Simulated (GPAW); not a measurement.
Input and output of a self-consistent single point for HgI (I4/mmm, 4 atoms in the cell) (GPAW).

Method: LDA (Perdew-Wang 92), GPAW PAW datasets LDA (gpaw-data 1.0.1) (plane waves; GPAW 25.7.0).

```xyz
4
Lattice="-2.5352 2.5352 5.8858 2.5352 -2.5352 5.8858 2.5352 2.5352 -5.8858" Properties=species:S:1:pos:R:3 pbc="T T T"
Hg     0.0000     0.0000    10.4584
Hg     0.0000     0.0000     1.3132
I      0.0000     0.0000     7.7036
I      0.0000     0.0000     4.0681
```

Reference input (self-consistent single point, DFT LDA (Perdew-Wang 92), plane waves, GPAW PAW datasets LDA (gpaw-data 1.0.1)): mode = pw; ecut = 550 eV; xc = LDA; kpts = 5 5 5; mesh shift (steps) = 0 0 0; occupations.name = fermi-dirac; occupations.width = 0.02 eV; nbands = -6; convergence.density = 1e-05 e/electron; convergence.bands = -4; symmetry.symmorphic = false; symmetry.tolerance = 0.0005. This run's input differs from it in these lines:

```diff
@@ -16,3 +16,3 @@
             xc='LDA',
-            kpts=(5, 5, 5),
+            kpts={'size': (8, 8, 8), 'gamma': True},
             occupations=FermiDirac(0.02),
```

Output, abridged:

```
     iter     time        total  log10-change:
                         energy   eigst   dens
iter:   1 --:--:--    -8.544796   -0.17
iter:   2 --:--:--    -8.466647   -1.07  -1.43
iter:   3 --:--:--    -8.210796   -1.21  -1.46
iter:   4 --:--:--    -8.252956   -1.99  -1.75
iter:   5 --:--:--    -8.203732   -2.04  -1.83
iter:   6 --:--:--    -8.207448   -2.94  -2.48
iter:   7 --:--:--    -8.206215c  -3.79  -2.47
iter:   8 --:--:--    -8.201168c  -3.48  -2.45
iter:   9 --:--:--    -8.201392c  -3.98  -2.84
iter:  10 --:--:--    -8.201452c  -4.80  -3.09
iter:  11 --:--:--    -8.201867c  -4.62  -3.07
   [... 10 lines left out ...]
iter:  22 --:--:--    -8.201990c  -3.82  -4.42
iter:  23 --:--:--    -8.201990c  -4.28  -4.48
iter:  24 --:--:--    -8.201990c  -4.78  -4.69
iter:  25 --:--:--    -8.201990c  -5.26  -4.73
iter:  26 --:--:--    -8.201990c  -5.74  -5.15c
iter:  27 --:--:--    -8.201990c  -6.39  -5.33c
iter:  28 --:--:--    -8.201990c  -6.86  -5.38c
iter:  29 --:--:--    -8.201990c  -7.50c -5.59c
Converged after 29 iterations.

Dipole moment: (-0.000000, 0.000000, -0.000000) |e|*Ang

Energy contributions relative to reference atoms: (reference = -1452496.892616)

Kinetic:        +40.306273
Potential:      -32.803529
External:        +0.000000
XC:             -11.241575
Entropy (-ST):   +0.000000
Local:           -4.463158
SIC:             +0.000000
--------------------------
Free energy:     -8.201990
Extrapolated:    -8.201990

Showing only first 2 kpts
 Kpt  Band  Eigenvalues  Occupancy
  0    23      1.28870    2.00000
  0    24      1.28870    2.00000
  0    25      5.09909    0.00000
  0    26      6.73373    0.00000

  1    23      1.22597    2.00000
  1    24      1.60395    2.00000
  1    25      5.11402    0.00000
  1    26      5.86387    0.00000

Fermi level: 2.89049

Gap: 1.689 eV
Transition (v -> c):
   [... lines left out ...]
Direct gap: 1.975 eV
   [... lines left out ...]
Energy (eV): -8.20199

Forces in eV/Ang:
  0 Hg    0.00000    0.00000   -0.02137
  1 Hg    0.00000    0.00000    0.02137
  2 I     0.00000   -0.00000    0.10578
  3 I    -0.00000   -0.00000   -0.10578

Stress tensor:
     0.013191     0.000000    -0.000000
     0.000000     0.013191    -0.000000
    -0.000000    -0.000000     0.020817
Stress (GPa, Voigt): [ 2.1134  2.1134  3.3352 -0.     -0.      0.    ]
```

The run converged in 29 iterations. GPAW prints stress with tension positive. Against the reference run the free energy hardly moves (within 1 meV/atom), the pressure stays at -2.52 GPa, the largest force hardly changes (0.105 to 0.106 eV/Å) and the gap on the mesh goes from 1.844 to 1.689 eV.

The starting cell comes from a database of computed structures (which also holds hypothetical and non-ambient phases and stackings), without a prior relaxation at this level. Spin-orbit coupling is off.

Cost on one core of a shared machine: roughly 4 min.
